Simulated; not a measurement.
# Short convergence ladders for a (100) slab of LaOF (cut from a parent of space group no. 129; 12 atoms in the cell)

```
CELL_PARAMETERS angstrom
      4.08959     0.00000     0.00000
      0.00000     5.84299     0.00000
      0.00000     0.00000    20.13429
ATOMIC_POSITIONS crystal
  La 0.00000 0.71571 0.34767
  La 0.50000 0.28429 0.44922
  O  0.00000 0.50000 0.44922
  O  0.50000 0.50000 0.34767
  F  0.50000 0.00000 0.34767
  F  0.00000 0.00000 0.44922
  La 0.00000 0.71571 0.55078
  La 0.50000 0.28429 0.65233
  O  0.00000 0.50000 0.65233
  O  0.50000 0.50000 0.55078
  F  0.50000 0.00000 0.55078
  F  0.00000 0.00000 0.65233
```

Base method: LDA (PW92), default PAW files made with PBE (plane waves).

Base settings: basis.ecutwfc = 30.9 Ry; kpoints.mp_grid.grid = 5 3 1; hamiltonian.xc = lda; hamiltonian.pseudopotentials = {kind: paw} (the program's default PAW files); scf.occupations.method = fermi_dirac; scf.occupations.width = 0.0037 Ry.

The count of work is k-points × plane waves × bands × iterations; it is no time. Core times come from one kind of shared machine, to one figure; runs under 30 s give none.

**The k-point mesh**

Only quantities that move along the ladder and can be compared are tabulated.

```csv
kpoints.mp_grid.grid,free energy less the last step's (meV/atom),largest difference of a force vector from the last step's (eV/Å),gap on the mesh (eV),count of work / last,core time / last (rough)
2 1 1,46.74,0.148,3.179,0.042,–
2 2 1,16.89,0.107,3.194,0.083,–
3 2 1,0.05,0.005,3.301,0.083,–
3 3 1,-0.34,0.005,3.302,0.083,–
4 3 1,0.06,0.001,3.229,0.12,–
5 3 1,0.03,0.000,3.246,0.12,–
5 4 1,0.02,0.000,3.246,0.19,–
6 4 1,0.04,0.000,3.230,0.25,–
7 5 1,0.00,0.000,3.233,0.25,–
8 6 1,0.01,0.000,3.230,0.42,–
10 7 1,0.02,0.000,3.230,0.50,0.6
11 8 1,-0.01,0.000,3.226,0.62,0.7
13 9 1,0.01,0.000,3.226,0.73,0.8
15 11 1,0.00,0.000,3.225,1.0,1
```

Coarsest kpoints.mp_grid.grid that holds the forces within 0.005 eV/Å of the last step, with all finer ones: 3 3 1, at 0.083 of the last step's count of work; the step before, 3 2 1, is past the limit by less than the table's rounding, so the two meshes are as good as equal for the forces.

Coarsest kpoints.mp_grid.grid that holds the free energy within 2 meV/atom of the last step, with all finer ones: 3 2 1, at 0.083 of the last step's count of work; the step before is off by 17 meV/atom.

The gap on the mesh jumps up and down from mesh to mesh; it is no smooth measure of convergence.

**The depth of the slab**

On a (100) slab of LaOF (cut from a parent of space group no. 129; 6 atoms in the cell), and deeper slabs.

Surface energy = (E_slab − N e_bulk)/2A, with e_bulk from the bulk crystal on its finest mesh (270 k-points); errors per atom of slab and bulk, whose meshes differ, grow with N. The bulk cell stands at -7.6 GPa at this level, so the slab is strained in the plane.

The mesh stays at the base's, so the ladder's end is converged at best in this setting alone.

Only quantities that move along the ladder and can be compared are tabulated.

| atoms | unrelaxed surface energy (J/m²) | gap on the mesh (eV) | count of work / last |
|---|---|---|---|
| 6 | 1.248 | 3.172 | 0.051 |
| 12 | 1.278 | 3.246 | 0.17 |
| 18 | 1.278 | 3.320 | 0.30 |
| 24 | 1.278 | 3.328 | 0.47 |
| 30 | 1.279 | 3.331 | 0.74 |
| 36 | 1.279 | 3.332 | 1.0 |

Smallest size that holds the gap on the mesh within 0.05 eV of the last step, with all finer ones: 18, at 0.30 of the last step's count of work; the step before is off by 0.086 eV.

Smallest size that holds the unrelaxed surface energy within 0.01 J/m² of the last step, with all finer ones: 12, at 0.17 of the last step's count of work; the step before is off by 0.031 J/m².

On the base run: the starting cell comes from a database of computed structures (which also holds hypothetical and non-ambient phases and stackings), without a prior relaxation at this level. The slab is cut from that crystal, and its faces are unrelaxed. Its lattice was rescaled by up to half a per cent. Spin polarisation is off, though cut faces can carry moments; a gap of a slab can lie between surface states. In the base run, forces exceed 1 eV/Å.

Keys are those of the program.
